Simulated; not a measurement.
Functionals compared on the unreconstructed (111) surface of fcc Pt, in the program (plane waves, PAW). The structure was relaxed with PBE; the other rows are single points on it. Cutoff 420 eV (500 eV for r2SCAN).

Set-up: 2x2 surface cell of 16 atoms, 6.9 Å thick at the start (thin: gaps and levels are the slab's own); mesh 6x6x1; 0.1 eV smearing; dipole correction on; 8 atoms held, the rest relaxed; start symmetry kept, larger cells not searched; no spin, no spin-orbit, no U. These notes are the PBE run's.

```tsv
functional	work function of the top face (eV)	rough cost of the single point
PBE	5.68	–
RPBE	?	around 90 core-seconds (rough)
r2SCAN	5.75	about 2.9 core-minutes (a rough figure)
```

### Question
Complete the blanks.

### Answer

- RPBE, work function of the top face (eV): 5.52

The program is a quantum-chemistry and plane-wave code.
